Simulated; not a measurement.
SiC (wurtzite, 2H), pyramidal II {11-22} plane, cut in the gap of 0.99 Å between CC and SiSi layers, slip along 1/3<11-23>. One fault in a tilted cell, atoms relaxed along the normal alone, height held. The relaxation kept the symmetry of its start, so a lower minimum of less symmetry isn't excluded. Γ-centred 5×5×2 mesh, Fermi-Dirac smearing of 0.05 eV. On the geometry relaxed with PBE (plane waves, PAW), PBE's highest fault energy of the shifts 1/6, 1/3, 1/2 and 2/3 is 4.63 J/m². Scalar-relativistic, no spin-orbit coupling.

Problem. What does r2SCAN give on the same geometry, and which way does PBE differ? What does the single point cost against one with a GGA (PBEsol)?

Solution. 4.79 J/m²: PBE lies below it by 3 %. The others differ from it by -7 % (LDA), -4 % (PBEsol). A single point costs roughly 2 times PBEsol's, part of it from the higher cutoff (500 eV against 420 eV). r2SCAN is a yardstick, not the exact value, and runs at PBE's lattice, where the bulk stands at -7.5 GPa in LDA, -3.4 GPa in PBEsol, -3.5 GPa in r2SCAN.
